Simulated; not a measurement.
Computed with PBE (plane waves to 420 eV, PAW).

Planar average of the electrostatic potential across the slab, in eV from the highest filled level, for the (111) surface of silicon (Cl on every top atom; a constructed slab, bottom: 1 F on 1 bottom sites):

(z (Å), V (eV)): (5.36, 6.54); (5.66, 6.54); (5.96, 6.54); (6.25, 6.54); (6.55, 6.54); (6.85, 6.54); (7.15, 6.54); (7.44, 6.54); (7.74, 6.53); (8.04, 6.53); (8.34, 6.50); (8.64, 6.42); (8.93, 6.16); (9.23, 4.57); (9.53, 1.80); (9.83, 0.48); (10.12, 0.87); (10.42, 1.64); (10.72, -1.05); (11.02, -5.45); (11.32, -8.75); (11.61, -10.72); (11.91, -10.88); (12.21, -9.00); (12.51, -5.91); (12.80, -1.67); (13.10, 1.30); (13.40, 2.01); (13.70, 0.80); (14.00, -2.76); (14.29, -6.95); (14.59, -9.81); (14.89, -11.38); (15.19, -10.57); (15.48, -8.12); (15.78, -4.31); (16.08, -0.17); (16.38, 1.81); (16.68, 1.75); (16.97, -0.38); (17.27, -4.58); (17.57, -8.30); (17.87, -10.67); (18.16, -11.34); (18.46, -9.67); (18.76, -6.74); (19.06, -2.52); (19.36, 0.91); (19.65, 1.99); (19.95, 1.16); (20.25, -1.97); (20.55, -6.26); (20.84, -9.42); (21.14, -11.33); (21.44, -10.95); (21.74, -8.67); (22.04, -5.08); (22.33, -0.69); (22.63, 1.88); (22.93, 1.93); (23.23, -0.72); (23.52, -2.93); (23.82, -2.96); (24.12, -0.72); (24.42, 2.75); (24.72, 4.72); (25.01, 5.34); (25.31, 5.56); (25.61, 5.63); (25.91, 5.66); (26.20, 5.67); (26.50, 5.67); (26.80, 5.67); (27.10, 5.67); (27.40, 5.67); (27.69, 5.67); (27.99, 5.67)

Set-up: 10 atoms, ClFSi8, 14.1 Å thick at the start with caps and adatoms; mesh 6x6x1; 0.025 eV smearing; dipole correction on; 2 atoms held, the rest relaxed; symmetry of the start imposed; no spin, no spin-orbit, no U.

### Question
The surface cell has an area of 12.96 Å². What dipole along the normal does the step between the two vacuum levels imply?

### Answer
the top vacuum level lies 0.87 eV below the bottom one; p = −ε₀ A ΔV (ε₀ = 0.005526 e/(V·Å)) gives 0.06 e·Å a cell.
